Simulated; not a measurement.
# By hand: surface energy of the Be(0001) slab, the mean of its two faces

We look at the surface energy of the Be(0001) slab, the mean of its two faces. Reaction: 12 Be (hcp) → cell A.

A: a slab of Be (hcp, P6₃/mmc) cut along (0001), 12 atoms, hexagonal cell of 2.26 Å (4.4 Å²), symmetry P-3m1, 19.8 Å thick under 16 Å of vacuum, in-plane vectors held at the crystal's; planes from bottom to top: Be × 12; all atoms within 0.5 Å of the crystal's sites, so no reconstruction; spin state with PBE: run without spin.

Method: PAW, neutral cells at 0 K with nuclei at rest, on structures from PBE. The program runs with its PAW set soft_1. Other levels take these structures. The lattices are those relaxed with PBE, so at other levels the solids can be strained, which adds to the spread. A dispersion term (D3(BJ), or D4 for r2SCAN) was computed beside these levels and is taken off wherever the name lacks it.

Total energies of the cells in eV, at zero smearing width. They compare only within one column; the weights balance every element.

| cell | atoms | weight | PBE | RPBE |
|---|---|---|---|---|
| A: Be(0001) slab | 12 | +1 | -1112.18532 | -1123.26692 |
| Be (hcp) | 2 | −6 | -185.53012 | -187.36004 |

PBE: (-1112.18532) − 6 × (-185.53012) = 0.9954 eV; dividing by 2 × 4.439 Å² and converting at 16.022 J/m² per eV/Å² gives 1.80 J/m².

RPBE: (-1123.26692) − 6 × (-187.36004) = 0.8933 eV; dividing by 2 × 4.439 Å² and converting at 16.022 J/m² per eV/Å² gives 1.61 J/m².
